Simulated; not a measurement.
Electronic density of states of amorphous Ge$_{24}$S$_{48}$, density 2.71 g/cm³, on a 2×2×2 Γ-centred mesh with a Gaussian width of 0.1 eV; energies count from the Fermi level, whose place inside the gap is arbitrary. Cell and mesh are small, so fine structure isn't converged. Level of theory: PBE, scalar-relativistic without spin-orbit coupling (plane waves to 420 eV, PAW). Sampling: a 2×2×2 Γ-centred mesh; Fermi-Dirac width 0.05 eV; no spin polarisation. At PBE the levels at the filled edge of the gap are localised (band-tail or defect states), and the nearest spread-out levels lie 1.3 eV apart at the zone centre.

The cell was made by melting and quenching with the CHGNet potential and then relaxed with DFT. The hot cell started wider than the set density and was brought back towards it in steps. It is the lowest in DFT energy of 4 quenches. It is a model cell: composition and starting density were chosen by hand, and all elements were melted together. No dispersion term was used. Its density started from a set value of 2.71 and ended at 2.71 g/cm³. Cooling (nominally 86 K/ps over its main leg) ran many orders faster than in experiment, which tends to leave more defects and strain. A cell of this size samples the disorder only roughly. The volume was held where the preparation left it, at a PBE pressure of 0.7 GPa. Stress components on the final sampling reach 0.9 GPa. Cycles of charging lowered its energy after that relaxation.

```
E - EF (eV)  states/(eV atom)
-----------  ----------------
-12.00                   0.22
-11.90                   0.14
-11.80                   0.15
-11.70                   0.16
-11.60                   0.22
-11.50                   0.27
-11.40                   0.18
-11.30                   0.15
-11.20                   0.11
-11.10                   0.02
-11.00                   0.00
-10.90                   0.00
-10.80                   0.00
-10.70                   0.00
-10.60                   0.00
-10.50                   0.00
-10.40                   0.00
-10.30                   0.00
-10.20                   0.00
-10.10                   0.00
-10.00                   0.00
-9.90                    0.00
-9.80                    0.00
-9.70                    0.00
-9.60                    0.00
-9.50                    0.04
-9.40                    0.16
-9.30                    0.22
-9.20                    0.24
-9.10                    0.22
-9.00                    0.21
-8.90                    0.24
-8.80                    0.31
-8.70                    0.32
-8.60                    0.20
-8.50                    0.14
-8.40                    0.21
-8.30                    0.31
-8.20                    0.39
-8.10                    0.34
-8.00                    0.35
-7.90                    0.37
-7.80                    0.21
-7.70                    0.19
-7.60                    0.23
-7.50                    0.25
-7.40                    0.19
-7.30                    0.19
-7.20                    0.20
-7.10                    0.22
-7.00                    0.15
-6.90                    0.13
-6.80                    0.15
-6.70                    0.15
-6.60                    0.10
-6.50                    0.02
-6.40                    0.00
-6.30                    0.00
-6.20                    0.04
-6.10                    0.23
-6.00                    0.46
-5.90                    0.39
-5.80                    0.27
-5.70                    0.32
-5.60                    0.37
-5.50                    0.45
-5.40                    0.58
-5.30                    0.58
-5.20                    0.54
-5.10                    0.60
-5.00                    0.65
-4.90                    0.61
-4.80                    0.55
-4.70                    0.54
-4.60                    0.54
-4.50                    0.54
-4.40                    0.55
-4.30                    0.57
-4.20                    0.62
-4.10                    0.66
-4.00                    0.72
-3.90                    0.77
-3.80                    0.69
-3.70                    0.61
-3.60                    0.67
-3.50                    0.68
-3.40                    0.67
-3.30                    0.68
-3.20                    0.65
-3.10                    0.58
-3.00                    0.60
-2.90                    0.63
-2.80                    0.66
-2.70                    0.68
-2.60                    0.59
-2.50                    0.54
-2.40                    0.66
-2.30                    0.78
-2.20                    0.90
-2.10                    0.93
-2.00                    0.86
-1.90                    0.78
-1.80                    0.79
-1.70                    0.82
-1.60                    0.77
-1.50                    0.73
-1.40                    0.68
-1.30                    0.57
-1.20                    0.47
-1.10                    0.52
-1.00                    0.61
-0.90                    0.44
-0.80                    0.25
-0.70                    0.13
-0.60                    0.17
-0.50                    0.23
-0.40                    0.12
-0.30                    0.02
-0.20                    0.00
-0.10                    0.00
0.00                     0.00
0.10                     0.00
0.20                     0.00
0.30                     0.02
0.40                     0.10
0.50                     0.12
0.60                     0.04
0.70                     0.10
0.80                     0.24
0.90                     0.31
1.00                     0.39
1.10                     0.40
1.20                     0.39
1.30                     0.47
1.40                     0.51
1.50                     0.50
1.60                     0.45
1.70                     0.42
1.80                     0.46
1.90                     0.53
2.00                     0.52
2.10                     0.47
2.20                     0.41
2.30                     0.43
2.40                     0.48
2.50                     0.43
2.60                     0.45
2.70                     0.51
2.80                     0.56
2.90                     0.63
3.00                     0.63
3.10                     0.64
3.20                     0.61
```

The level gap on this mesh is 0.86 eV; the broadening fills part of it in the curve.
